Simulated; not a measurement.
Spinel ZnAl2O4 was calculated with r²SCAN50 (plane waves, PAW).

Numerical settings: plane-wave cutoff 520 eV, 6×6×6 k mesh, Fermi–Dirac smearing 0.01 eV, scalar-relativistic PAW data made under PBE.

Cell (measured lattice):

```xyz
14
Lattice="0.0000 4.0442 4.0442 4.0442 0.0000 4.0442 4.0442 4.0442 0.0000" Properties=species:S:1:pos:R:3 pbc="T T T"
Al     3.0331     5.0552     3.0331
Al     5.0552     3.0331     3.0331
Al     3.0331     3.0331     5.0552
Al     5.0552     5.0552     5.0552
Zn     0.0000     0.0000     0.0000
Zn     2.0221     2.0221     2.0221
O      4.9382     3.1501     4.9382
O      6.9603     5.1721     5.1721
O      4.9382     4.9382     3.1501
O      5.1721     6.9603     5.1721
O      3.1501     3.1501     3.1501
O      6.9603     6.9603     6.9603
O      3.1501     4.9382     4.9382
O      5.1721     5.1721     6.9603
```

Task: Predict the band gap.

Result: 
- band gap: 9.56 eV

Note: cell and atoms aren't relaxed at this level (largest force component 0.05 eV/Å, pressure -8.6 GPa).

Computed values are for the static lattice.
